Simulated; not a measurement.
Starting structure for the (113) surface of silicon, 1 pair of surface atoms bonded, Ge on one of 4 atoms of the third shell, no caps (bottom of the slab: built like the top, H on every dangling bond, free).

```
CELL_PARAMETERS angstrom
      7.73575     0.00000     0.00000
      1.93394     6.41414     0.00000
      0.00000     0.00000    31.50000
ATOMIC_POSITIONS crystal
  Si 0.10077 0.00000 0.30095
  Si 0.39923 0.00000 0.30095
  Si 0.40909 0.36364 0.31404
  Si 0.90909 0.36364 0.31404
  Si 0.13636 0.45455 0.35331
  Si 0.63636 0.45455 0.35331
  Si 0.54545 0.81818 0.36640
  Si 0.04545 0.81818 0.36640
  Si 0.27273 0.90909 0.40567
  Si 0.77273 0.90909 0.40567
  Si 0.68182 0.27273 0.41876
  Si 0.18182 0.27273 0.41876
  Si 0.40909 0.36364 0.45803
  Si 0.90909 0.36364 0.45803
  Si 0.81818 0.72727 0.47111
  Si 0.31818 0.72727 0.47111
  Si 0.54545 0.81818 0.51038
  Si 0.04545 0.81818 0.51038
  Si 0.95455 0.18182 0.52347
  Si 0.45455 0.18182 0.52347
  Si 0.68182 0.27273 0.56274
  Si 0.18182 0.27273 0.56274
  Si 0.09091 0.63636 0.57583
  Si 0.59091 0.63636 0.57583
  Si 0.81818 0.72727 0.61510
  Si 0.31818 0.72727 0.61510
  Ge 0.22727 0.09091 0.62819
  Si 0.72727 0.09091 0.62819
  Si 0.95455 0.18182 0.66746
  Si 0.45455 0.18182 0.66746
  Si 0.36364 0.54545 0.68055
  Si 0.86364 0.54545 0.68055
  Si 0.09091 0.63636 0.71981
  Si 0.59091 0.63636 0.71981
  Si 0.39923 0.00000 0.74243
  Si 0.10077 0.00000 0.72338
  H  0.06183 0.93987 0.25757
  H  0.46823 0.93987 0.25757
  H  0.38069 0.47724 0.27315
  H  0.88069 0.47724 0.27315
```

Level of theory: PBE (plane waves to 420 eV, PAW).

Slab: 40 atoms, 15.3 Å thick at the start with caps and adatoms; k 4x5x1, smearing 0.025 eV, dipole-corrected; 4 atoms held, the rest relaxed; no symmetry held; no spin, no spin-orbit, no U. Held atoms (counted from 1): 17, 18, 19, 20.

Question: Which atoms move most when this structure relaxes, how far, and what energy is gained?

Answer: the energy falls by 2.00 eV. In PBE it lies 0.17 eV a 1x1 cell over the lowest computed structure of the same composition (1 pair of surface atoms bonded, Ge on one of 4 surface atoms, no caps). Moves over a fifth of the largest (Å, atoms counted from 1):

```
atom     Δx     Δy     Δz
----  -----  -----  -----
Si34  -0.07   0.38  -0.45
Si36   0.15  -0.36  -0.29
H37   -0.20  -0.16   0.25
Si33   0.09  -0.12   0.27
H38    0.13  -0.17   0.20
Si35   0.11   0.06  -0.24
Si32   0.11   0.12   0.11
Si1   -0.07   0.06   0.14
Si2    0.04   0.03   0.13
Si29  -0.02   0.10   0.09
```

Path of the relaxation:

```csv
step,E − E_final (eV),largest force component (eV/Å)
1,2.004,2.259
2,0.655,1.060
3,0.247,0.582
4,0.060,0.340
5,0.012,0.111
6,0.003,0.066
7,0.001,0.026
8,0.000,0.010
```
